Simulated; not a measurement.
Worked example: relaxation of the atoms of MgAl2S4 (R-3m, lowered to R3m by the moved Mg atom; 7 atoms in the cell).

Method: LDA (PW92), default PAW files made with PBE (plane waves).

The change in words: one atom moved by 0.15 angstrom; relax: default → atoms; relax.f_tol: default → 0.2 eV/Å. Reference geometry:
```yaml
crystal:
  lattice:
    - [1.85204, 1.06928, 12.92226]
    - [-1.85204, 1.06928, 12.92226]
    - [0.00000, -2.13855, 12.92226]
  atoms:
    - { symbol: Mg, position: [0.00000, 0.00000, 0.00000] }
    - { symbol: Al, position: [0.24200, 0.24200, 0.24200] }
    - { symbol: Al, position: [0.75800, 0.75800, 0.75800] }
    - { symbol: S, position: [0.11622, 0.11622, 0.11622] }
    - { symbol: S, position: [0.88378, 0.88378, 0.88378] }
    - { symbol: S, position: [0.29781, 0.29781, 0.29781] }
    - { symbol: S, position: [0.70219, 0.70219, 0.70219] }
```

Reference input (self-consistent single point, DFT, LDA (PW92), plane waves, default PAW files made with PBE): basis.ecutwfc = 420 eV; kpoints.mp_grid.grid = 8 8 8; hamiltonian.xc = lda; hamiltonian.pseudopotentials = {kind: paw} (the program's default PAW files); scf.occupations.method = fermi_dirac; scf.occupations.width = 0.01 eV. This run's input differs from it in these lines:

```diff
@@ -6,3 +6,3 @@
   atoms:
-    - { symbol: Mg, position: [0.00000000, 0.00000000, 0.00000000] }
+    - { symbol: Mg, position: [0.00386900, 0.00386900, 0.00386900] }
     - { symbol: Al, position: [0.24200000, 0.24200000, 0.24200000] }
@@ -22,2 +22,4 @@
   occupations: { method: fermi_dirac, width: 0.01 }
+relax:
+  f_tol: 0.2
 output:
```

Output (repeated stretches shortened):

```
   [... SCF lines of the steps left out ...]
relax step   1: F+E_penalty+E_count = -6413.67837291 eV  Δ(F+E_penalty+E_count) = +0.000e0 eV  max|allowed force component| = 1.222e0 eV/Å  Δτ_max = 0.0000 Å  (6 SCF iters, dr2 threshold 1.00e-4 eV, accepted)
relax step   2: F+E_penalty+E_count = -6413.77326705 eV  Δ(F+E_penalty+E_count) = -9.489e-2 eV  max|allowed force component| = 4.110e-1 eV/Å  Δτ_max = 0.1186 Å  (5 SCF iters, dr2 threshold 9.33e-5 eV, accepted)
relax step   3: F+E_penalty+E_count = -6413.78366591 eV  Δ(F+E_penalty+E_count) = -1.040e-2 eV  max|allowed force component| = 9.352e-2 eV/Å  Δτ_max = 0.0388 Å  (6 SCF iters, accepted)
the relaxation is at rest under the 6 symmetry operations that the run kept from its start: a minimum is not shown …
Free energy (F): -6413.783666 eV
Internal energy: -6413.783666 eV  (E = F + TS)
E sigma→0 (E₀):  -6413.783666 eV
Fermi energy:    5.115032 eV
--- Forces (eV/Å), atoms counted from 1 ---
  atom   1  Mg     0.00000000     0.00000000     0.00728720
  atom   2  Al     0.00000000    -0.00000000    -0.06591953
  atom   3  Al     0.00000000    -0.00000000    -0.09351977
  atom   4  S      0.00000000     0.00000000     0.01644891
  atom   5  S      0.00000000     0.00000000     0.01678408
  atom   6  S      0.00000000     0.00000000     0.04488717
   [... lines left out ...]
    - { symbol: S, position: [0.1150959387400181, 0.1150959387400181, 0.11509593874001811] }
    - { symbol: S, position: [0.8859969321554213, 0.8859969321554213, 0.8859969321554213] }
    - { symbol: S, position: [0.29925021320141093, 0.29925021320141093, 0.29925021320141093] }
    - { symbol: S, position: [0.7017601074178197, 0.7017601074178197, 0.7017601074178197] }
```

The run converged to its loose force threshold of 0.2 eV/Å, so the atoms are only roughly relaxed.  The full log also holds: “iter 5 did not close the SCF: its close was put off for the readings that it lacked (scf_convergence_deferred on its scf_iter line)”.

Summary of the result:
Free energy E − TS (on the zero of these files): -6413.7837 eV
Top of the valence band (on the code's own zero): 4.16 eV
Gap on the k-point mesh: 1.89 eV
Pressure: -1.82 GPa
Largest force (vector length): 0.094 eV/Å
Relaxation steps: 3

The starting cell comes from a database of computed structures (which also holds hypothetical and non-ambient phases and stackings), without a prior relaxation at this level. Its lattice was rescaled by up to half a per cent. For this run, on top of that: one atom moved by 0.15 angstrom. The relaxation keeps the symmetry of its start, so its end need not be a minimum. The program's pressure includes its estimate of the finite-basis (Pulay) stress.

Cost on one core of a shared machine: roughly 70 s.

Keys are those of the program.
